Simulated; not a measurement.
Adsorption energy and surface dipole of H on the unreconstructed (0001) surface of Ti2AlC (top plane Al), one in a 2x2 cell, started at the site 'hollow Al-Al-Al over C at depth 3.4 Å', worked from the runs' numbers; total energies count from the potentials' own zero.

Calculation: RPBE, at the PBE geometry (plane waves to 420 eV, PAW).

Slab: 37 atoms, 13.7 Å thick at the start under the adsorbate; k 5x5x1, smearing 0.1 eV, dipole-corrected; single point; on the structure that PBE left; no spin, no spin-orbit, no U, no dispersion correction.

```json
[
 {"quantity": "slab with the adsorbate", "value": "-48601.259 eV"},
 {"quantity": "clean slab, same cell and mesh", "value": "-48585.633 eV"},
 {"quantity": "reference, ½ H2(g)", "value": "-16.036 eV"},
 {"quantity": "area of the cell", "value": "32.56 Å²"},
 {"quantity": "shift of the top vacuum level on adsorption", "value": "-0.017 eV"}
]
```

### Question
What is the adsorption energy against this reference?

### Answer
E(slab + adsorbate) − E(slab) − E(reference) = 0.41 eV, so the adsorbate is less stable on the surface than in the reference, at a coverage of 3.07 a nm².
